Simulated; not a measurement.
Results of HSE06 (plane waves, PAW) for SiS₂ (Ibam, No. 72).

Settings: plane-wave cutoff 460 eV, 6×6×6 k mesh, Fermi–Dirac smearing 0.01 eV, scalar-relativistic PAW data made under PBE.

Cell (relaxed at this level):

```yaml
crystal:
  lattice:
    - [-2.78135, 3.18736, 5.32191]
    - [2.78135, -3.18736, 5.32191]
    - [2.78135, 3.18736, -5.32191]
  atoms:
    - { symbol: Si, position: [0.00000, 0.75000, 0.75000] }
    - { symbol: Si, position: [0.00000, 0.25000, 0.25000] }
    - { symbol: S, position: [0.71334, 0.89304, 0.82030] }
    - { symbol: S, position: [0.07273, 0.39304, 0.67970] }
    - { symbol: S, position: [0.92727, 0.60696, 0.32030] }
    - { symbol: S, position: [0.28666, 0.10696, 0.17970] }
```

**Question.** Predict the band gap, smallest direct gap on the k points sampled and Γ–Γ gap.

**Answer.** 
* **band gap**: 4.26 eV (indirect)
* **smallest direct gap on the k points sampled**: 4.66 eV
* **Γ–Γ gap**: 5.28 eV

Note: the volume lies 28 % above that of the published cell; the cell has widely spaced layers and the level no dispersion term, so their spacing and the moduli can rest on weak binding.
